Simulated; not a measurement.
Si (diamond structure), cut as (110) film, 8 layers, monohydride; geometry relaxed with PBE. The relaxation kept the symmetry of its start, so a lower minimum of less symmetry isn't excluded. The in-plane lattice is held at the bulk value. With PBE the gap on the k-mesh of the run is 0.90 eV. k-points: Γ-centred 5×7×1 mesh; occupations: Fermi-Dirac, 0.020 eV; spin polarisation not allowed. Spin-orbit coupling is left out.

Q: What gap does HSE06 give on the same geometry and mesh?

A: 1.48 eV, wider by 0.58 eV.
